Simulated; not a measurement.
Band offset of AlP/BeTe (110) on BeTe by the potential line-up, from a (110) superlattice of 7 layers of AlP and 7 of BeTe (both in the zinc blende type), in-plane lattice that of BeTe; the cell holds Al7P7Be7Te7. Offsets are the edge of BeTe less that of AlP.

Levels used, each named beside its values: PBE (plane waves to 420 eV, PAW); HSE06 (plane waves to 420 eV, PAW); HSE06 with spin-orbit coupling (plane waves to 420 eV, PAW). Geometries and values that name no level are of the first. Values not marked SOC have no spin–orbit coupling. Its k-point mesh 6×4×1, Fermi–Dirac width 0.01 eV. HSE06 ran on meshes of its own (5×4×5, 4×3×1); its edges and gaps are taken over the mesh and over extra points off it, mostly where PBE has its edges.

```json
[
 {"quantity (eV)": "valence edge over the bulk's mean potential (HSE06)", "AlP": "2.110", "BeTe": "0.481"},
 {"quantity (eV)": "conduction edge over the same (HSE06)", "AlP": "4.253", "BeTe": "3.182"}
]
```

In the superlattice the mean electrostatic potential energy in BeTe lies +1.962 eV against that in AlP (PBE).

**Question.** Work out the offsets and the type of alignment.

**Answer.** Valence: 0.481 − (2.110) + (+1.962) = +0.33 eV. Conduction: 3.182 − (4.253) + (+1.962) = +0.89 eV. The junction is type II (staggered).
